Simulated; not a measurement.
The parent structure is PtS (space group P4_2/mmc, No. 131).

```yaml
crystal:
  lattice:
    - [3.47510, 0.00000, 0.00000]
    - [0.00000, 3.47510, 0.00000]
    - [0.00000, 0.00000, 6.06727]
  atoms:
    - { symbol: Pt, position: [0.00000, 0.50000, 0.00000] }
    - { symbol: Pt, position: [0.50000, 0.00000, 0.50000] }
    - { symbol: S, position: [0.00000, 0.00000, 0.25000] }
    - { symbol: S, position: [0.00000, 0.00000, 0.75000] }
```

Cartesian axes are those of the cell as printed.

Computed with plane-wave PAW DFT at the PBEsol level (unnamed code 420 eV), spin-orbit coupling left out.

Strains are applied to the cell and any free atomic positions relax.

One change was made to it. Results:

| quantity | base | after |
|---|---|---|
| band gap | 0.52 eV | 0.69 eV |
| energy relative to the base (free energy F) | 0 meV/atom | +6.2 meV/atom |
| pressure (mean of the normal stresses, compression positive) | -0.01 GPa | 3.83 GPa |
| electron mass | 0.82 mₑ along c, 1.4 mₑ across (at M) | 0.93 mₑ along z, 1.3 mₑ across (at M) |

Q: Which of these changes matches the shifts?
(A) uniaxial strain ε_zz = −0.60 %
(B) uniaxial strain ε_zz = −2.40 %
(C) uniaxial strain ε_zz = −1.80 %
(D) uniaxial strain ε_zz = −3.00 %

A: C, uniaxial strain ε_zz = −1.80 %. For comparison, the band gap in the other runs: uniaxial strain ε_zz = −2.40 % gives 0.74 eV; uniaxial strain ε_zz = −0.60 % gives 0.58 eV; uniaxial strain ε_zz = −3.00 % gives 0.77 eV.

Spin-orbit coupling, missing from the scalar runs, can matter with Pt. Effective masses come from finite differences of ±0.01 Å⁻¹. Stability against distortions was not tested.
